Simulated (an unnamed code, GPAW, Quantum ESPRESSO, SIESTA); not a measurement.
## One structure in several programs: CuI2 (P4/mmm, 3 atoms in the cell)

Self-consistent single point.

```
CuI2
1.0
    5.07453     0.00000     0.00000
    0.00000     5.07453     0.00000
    0.00000     0.00000     4.43420
Cu I
1 2
Direct
  0.00000   0.00000   0.00000
  0.00000   0.50000   0.00000
  0.50000   0.00000   0.00000
```

Shared settings, as the unnamed code writes them: kpoints.mp_grid.grid = 7 7 8; scf.occupations.method = gaussian; scf.occupations.width = 0.02 Ry. Potentials and cutoffs stand in the table.

| code | model | pressure (GPa) | cutoff |
|---|---|---|---|
| SIESTA | GGA PBEsol+U, numerical atomic orbitals DZP, PseudoDojo PBEsol standard norm-conserving potentials (rewritten from UPF to PSML) | 0.50 | grid 400 Ry |
| Quantum ESPRESSO | PBEsol+U, PSlibrary PAW (PBE) pseudopotentials | 1.41 | 50 Ry |
| unnamed code | PBEsol+U, PAW files made with PBE | 1.25 | 30.9 Ry |
| GPAW | PBEsol+U, GPAW PAW datasets PBEsol (made by gpaw-setup) | 1.66 | 850 eV |

Hubbard term: U Cu-3d 4 eV in all four programs; the projectors are ortho-atomic in the unnamed code and Quantum ESPRESSO, and the program's own local ones in SIESTA and GPAW.

On the unnamed code's run: spin-orbit coupling is off. Spin polarisation is off; with an odd number of electrons in the cell that forces a metal, and a magnetic state may lie lower. The U value is a test value, and with U on an open shell several self-consistent states can exist.

The spread over the programs that give each value: pressure within 1.16 GPa.

SIESTA uses small atom-centred bases, whose incompleteness enters pressures, forces and empty levels differently from a plane-wave cutoff. The unnamed code's pressure is given at a fixed set of plane waves, as the other plane-wave codes print theirs; with its correction for the finite basis it is 1.29 GPa. The same U acts on different projectors in each program, which moves gaps, moments and pressures.

The starting cell comes from a database of computed structures (which also holds hypothetical and non-ambient phases and stackings), without a prior relaxation at this level. Its lattice was rescaled by a random factor within 2.5 % of one.

Left out of this page: Elk and FLEUR (not drawn, or without a comparable value).

Keys are those of the unnamed code.
